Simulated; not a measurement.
# LaRu2: element substitutions

The reference is LaRu₂ in the cubic Laves (MgCu2 type) structure (space group Fd-3m, No. 227).

```yaml
crystal:
  lattice:
    - [0.00000, 3.80030, 3.80030]
    - [3.80030, 0.00000, 3.80030]
    - [3.80030, 3.80030, 0.00000]
  atoms:
    - { symbol: La, position: [0.25000, 0.25000, 0.25000] }
    - { symbol: La, position: [0.00000, 0.00000, 0.00000] }
    - { symbol: Ru, position: [0.62500, 0.62500, 0.12500] }
    - { symbol: Ru, position: [0.62500, 0.12500, 0.62500] }
    - { symbol: Ru, position: [0.62500, 0.62500, 0.62500] }
    - { symbol: Ru, position: [0.12500, 0.62500, 0.62500] }
```

Each row replaces one element on all its sites; cell and atoms are relaxed.

The values are results of plane-wave PAW DFT at the PBEsol level (unnamed code 420 eV), spin-orbit coupling left out, not measurements.

| case | shortest interatomic distance | density |
|---|---|---|
| base | 2.687 Å | 10.32 g/cm³ |
| Ru → Pb | 3.199 Å | 9.92 g/cm³ |
| Ru → Co | 2.525 Å | 9.36 g/cm³ |
| Ru → Ir | 2.701 Å | 15.60 g/cm³ |

The magnetic state is the one reached from the starting moments; the real material's order can differ, and small cells can't hold many antiferromagnetic ones. No phonon test of stability was made. As relaxed here, LaPb2 is a hypothetical phase, not in the database extracts checked. For LaCo2 in this form, whether it has been made was not checked. Starting moments died away, wholly or in part, for Ru → Co; another magnetic solution may exist. Spin-polarised in the final run: LaCo2; the other runs are not.
